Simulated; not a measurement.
## KZnF3, response to strain

Consider KZnF₃ in the cubic perovskite structure (space group Pm-3m, No. 221; a = 4.127 Å). Axes: x, y, z lie along the cube axes.

Strains are applied to the cell and any free atomic positions relax; under biaxial strain the out-of-plane vector relaxes too.

Computed with PBE (PAW, no spin-orbit coupling).

```tsv
biaxial strain, plane normal [001], relaxed out of plane (%)	band gap (eV)
0	3.71
0.6	3.67
1.2	3.63
1.8	?
2.4	3.55
3	3.52
```

Fit E_g = E₀ + Dε (ε in %) to the rows shown and predict the withheld row.

Least squares on the printed values gives E₀ = 3.71 eV, D = -64.1 meV per % of strain (largest residual 0.00 eV); this predicts 3.59 eV, and the run gives 3.59 eV, in agreement.

No phonon test of stability was made. Many cubic perovskites are stable only at high temperature; tilts and polar distortions were not tested.
